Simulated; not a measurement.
**PBE against r2SCAN: WSi2, tensor shear ε_xy = −1.07 %**

The parent structure is WSi$_{2}$ (space group I4/mmm, No. 139; a = 3.2292 Å, c = 7.8702 Å; relaxed with 0.1 eV smearing). Axes: x, y, z lie along a, b, c of the conventional cell.

(Cell as relaxed with PBE.)

Levels (PAW, earlier PAW set): PBE (420 eV, no SOC); r2SCAN (500 eV, without spin-orbit coupling).

Each level relaxes its own structure.

| base | PBE | r2SCAN |
|---|---|---|
| volume per atom | 13.68 Å³ | 13.42 Å³ |
| lattice parameter a | 6.102 bohr | 6.070 bohr |
| band gap | zero | zero |

It is then changed as follows: tensor shear ε_xy = −1.07 % (engineering shear γ = -0.0214), atoms relaxed at fixed cell.

| quantity | PBE | r2SCAN |
|---|---|---|
| stress (xx, yy, zz, yz, xz, xy; compression positive) | (0.2, 0.2, 0.1, 0.0, 0.0, 4.3) GPa | (0.2, 0.2, 0.1, 0.0, 0.0, 4.6) GPa |
| shortest interatomic distance | 4.923 bohr | 4.874 bohr |
| band gap | zero | zero |

PBE's shortest interatomic distance lies 0.049 bohr above r2SCAN's (1.0 %); the two agree on the band gap. Neither level is exact; r2SCAN is the comparison here, not a measurement.

The cells carry an imposed strain or load. Whether these cells are dynamically stable was not tested. The final runs are not spin-polarised.
